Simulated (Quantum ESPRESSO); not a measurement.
**Convergence test for YAl2 (Fd-3m, 6 atoms in the cell)**

```yaml
crystal:
  lattice:
    - [0.00000, 4.01941, 4.01941]
    - [4.01941, 0.00000, 4.01941]
    - [4.01941, 4.01941, 0.00000]
  atoms:
    - { symbol: Y, position: [0.75000, 0.75000, 0.75000] }
    - { symbol: Y, position: [0.50000, 0.50000, 0.50000] }
    - { symbol: Al, position: [0.12500, 0.62500, 0.12500] }
    - { symbol: Al, position: [0.12500, 0.12500, 0.12500] }
    - { symbol: Al, position: [0.62500, 0.12500, 0.12500] }
    - { symbol: Al, position: [0.12500, 0.12500, 0.62500] }
```

Method of the run: PBEsol, GBRV 1.5 ultrasoft (PBESOL) pseudopotentials (plane waves; Quantum ESPRESSO 7.5).

The starting cell comes from a database of computed structures (which also holds hypothetical and non-ambient phases and stackings), without a prior relaxation at this level. Its lattice was rescaled by a random factor within 2.5 % of one. In the base run, with a pressure of about -6 GPa the cell is away from its equilibrium volume at this level.

Held fixed: ecutwfc = 40 Ry; ecutrho = 320 Ry; occupations = smearing; smearing = cold; degauss = 0.0099958 Ry; potentials = {Y: y_pbesol_v1.4.uspp.F.UPF, Al: al_pbesol_v1.uspp.F.UPF}; conv_thr = 1e-10 Ry.

ΔF is the free energy per atom less that of the last row (automatic 17 17 17 0 0 0).

The series runs over K_POINTS = automatic 1 1 1 0 0 0; automatic 2 2 2 0 0 0; automatic 3 3 3 0 0 0; automatic 4 4 4 0 0 0; automatic 5 5 5 0 0 0; automatic 6 6 6 0 0 0; automatic 7 7 7 0 0 0; automatic 8 8 8 0 0 0; automatic 10 10 10 0 0 0; automatic 11 11 11 0 0 0; automatic 14 14 14 0 0 0; automatic 17 17 17 0 0 0.

From which setting on does the pressure stay within 0.5 GPa of the last one?

From K_POINTS = automatic 3 3 3 0 0 0 on; the one before it is off by 0.79 GPa. The value it settles on is -6.4 GPa at this level of theory and with the other settings as held.

From which setting on does the energy stay within 10 meV/atom of the last one?

From K_POINTS = automatic 5 5 5 0 0 0 on; the one before it is off by 18 meV/atom.

```tsv
K_POINTS	ΔF (meV/atom)	pressure (GPa)	k-points	plane waves
automatic 1 1 1 0 0 0	-45.4	-7.65	1	3719
automatic 2 2 2 0 0 0	98.0	-5.58	3	3750
automatic 3 3 3 0 0 0	55.9	-6.81	4	3765
automatic 4 4 4 0 0 0	-17.7	-6.13	8	3759
automatic 5 5 5 0 0 0	4.8	-6.44	10	3759
automatic 6 6 6 0 0 0	-2.1	-6.35	16	3765
automatic 7 7 7 0 0 0	-0.26	-6.36	20	3762
automatic 8 8 8 0 0 0	0.93	-6.39	29	3759
automatic 10 10 10 0 0 0	-0.24	-6.37	47	3759
automatic 11 11 11 0 0 0	0.33	-6.37	56	3764
automatic 14 14 14 0 0 0	0.11	-6.37	104	3763
automatic 17 17 17 0 0 0	0.00	-6.37	165	3764
```
